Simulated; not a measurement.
## Planar faults of Mo

In-plane lattice held at the perfect crystal's; energies per fault against the perfect crystal. Mo's stable phase is body-centred cubic: the 3C (fcc) and 2H (hcp) crystals here are hypothetical, held in their close-packed stacking. Negative energies mean that the fault lowers the energy of the 2H crystal.

Method: PBE (plane waves to 420 eV, PAW). Scalar-relativistic, without spin–orbit coupling; the runs are not spin-polarised.

```json
[
 {"fault": "extrinsic fault in 3C", "layers in the cell": "10", "energy (mJ/m²)": "120", "excess height (Å)": "+0.08"},
 {"fault": "E fault in 2H", "layers in the cell": "11", "energy (mJ/m²)": "-150", "excess height (Å)": "-0.09"},
 {"fault": "I1 fault in 2H", "layers in the cell": "12", "energy (mJ/m²)": "-60", "excess height (Å)": "-0.05"},
 {"fault": "I2 fault in 2H", "layers in the cell": "14", "energy (mJ/m²)": "-120", "excess height (Å)": "-0.07"},
 {"fault": "intrinsic fault in 3C", "layers in the cell": "8", "energy (mJ/m²)": "105", "excess height (Å)": "+0.05"},
 {"fault": "twin boundary in 3C", "layers in the cell": "12", "energy (mJ/m²)": "65", "excess height (Å)": "+0.04"}
]
```
